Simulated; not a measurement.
Ta interstitial in monoclinic HfO2: one set of geometries, relaxed with PBE, evaluated (PAW, plane waves to 420 eV, 500 eV under r2SCAN) with PBE, r2SCAN.

Cell and caveats: 96-site cell; 2×2×2 shifted k-points; start: void with 3O nearest, no. 1; only charges +1, 0 and −1 run; charged states image-corrected; no spin–orbit coupling; finite-size errors of tenths of an eV; relaxed from one start, so a lower configuration may exist; flagged in the runs: a host whose relaxation on this sampling wasn't shown to rest, a strain field that reaches the edge of the cell.

```json
[
 {"quantity": "host gap (eV)", "PBE": "4.04", "r2SCAN": "4.54"},
 {"quantity": "ε(+1/0) above the VBM (eV), not thermodynamic with PBE or r2SCAN", "PBE": "3.86", "r2SCAN": "4.22"},
 {"quantity": "ε(0/−1) above the VBM (eV), not thermodynamic with PBE or r2SCAN", "PBE": "3.26", "r2SCAN": "3.82"},
 {"quantity": "neutral formation energy against bcc Ta (eV)", "PBE": "6.66", "r2SCAN": "6.52"},
 {"quantity": "largest moment on one atom at charge 0 (μB)", "PBE": "0.23", "r2SCAN": "0.25"}
]
```

PBE narrows the gap by 0.50 eV against r2SCAN, the highest level run, and puts the levels 0.46 eV lower above the valence-band maximum on average.

The program is a first-principles code.
